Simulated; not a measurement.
**CaO: carrier doping**

The reference is CaO in the rock salt structure (space group Fm-3m, No. 225; a = 4.831 Å).

Carriers are added at fixed cell with a uniform background; the Fermi–Dirac width is that of 300 K. All cells were run without spin polarisation; holes in the flat O 2p bands can favour a ferromagnetic state, which was not tried.

Levels (PAW): PBE (420 eV, spin-orbit coupling left out); PBEsol (420 eV, no spin-orbit coupling).

The base cell above is that of PBE; each level relaxes its own structures.

| case | gap between the host's bands, PBE | gap between the host's bands, PBEsol |
|---|---|---|
| electrons 5.0×10^20 cm⁻³ | 3.66 eV | 3.55 eV |
| electrons 1.5×10^21 cm⁻³ | 3.66 eV | 3.55 eV |
| electrons 3.0×10^21 cm⁻³ | 3.66 eV | 3.55 eV |
| electrons 1.0×10^22 cm⁻³ | 3.67 eV | 3.57 eV |
| holes 5.0×10^20 cm⁻³ | 3.69 eV | 3.57 eV |
| holes 1.5×10^21 cm⁻³ | 3.75 eV | 3.63 eV |
| holes 3.0×10^21 cm⁻³ | 3.84 eV | 3.72 eV |
| holes 1.0×10^22 cm⁻³ | 4.26 eV | 4.12 eV |

PBE lies above PBEsol in every row, by 0.10 eV to 0.14 eV. Near ties aside, they put the cases in the same order.

Carriers are added with a uniform compensating background; total energy and stress of such cells depend on the potential's zero and are not compared; many-body gap narrowing is missing at this level. Whether these cells are dynamically stable was not tested.
